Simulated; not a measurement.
Band structure of WSi₂ (P1, 3 atoms in the cell).

```
WSi2
1.0
   -1.60500     1.60500     3.91500
    1.60500    -1.60500     3.91500
    1.60500     1.60500    -3.91500
Si W
2 1
Cartesian
  0.06674   0.01461   5.18677
 -0.13061   0.06516   2.69110
  0.06387  -0.07977  -0.04788
```

Level of theory: PBE (plane waves, PAW).

Settings: basis.ecutwfc = 420 eV; kpoints.mp_grid.grid = 7 7 9; hamiltonian.xc = pbe; hamiltonian.pseudopotentials = {kind: paw} (the program's default PAW files); scf.occupations.method = gaussian; scf.occupations.width = 0.136 eV; kpoints.band_path.npoints = 8.

The starting cell has typed, rounded lattice constants, without a prior relaxation at this level. Its atoms were displaced at random from the sites of space group no. 139. Spin-orbit coupling is off. Spin polarisation is off.

Levels in eV from the Fermi level, bands 8 to 14:
```csv
point,8,9,10,11,12,13,14
Γ,-3.57,-2.72,-2.60,0.39,2.52,2.84,3.07
X,-4.97,-4.73,-3.29,-1.98,2.84,2.96,3.12
Y,-4.94,-3.81,-3.14,-2.49,1.97,2.30,2.97
S,-3.17,-2.89,-2.32,-0.30,1.78,2.26,3.91
Z,-2.42,-0.91,-0.58,-0.44,-0.34,0.81,4.47
S1,-3.17,-2.89,-2.32,-0.30,1.78,2.26,3.91
N,-4.99,-3.00,-2.55,-0.46,2.65,3.05,3.75
P,-5.94,-2.97,-2.56,-2.38,0.31,2.96,3.39
Y1,-5.00,-3.78,-3.12,-2.49,2.03,2.23,3.13
```

Bands cross the Fermi level along this path, so the cell is metallic at this level.

Keys are those of the program.
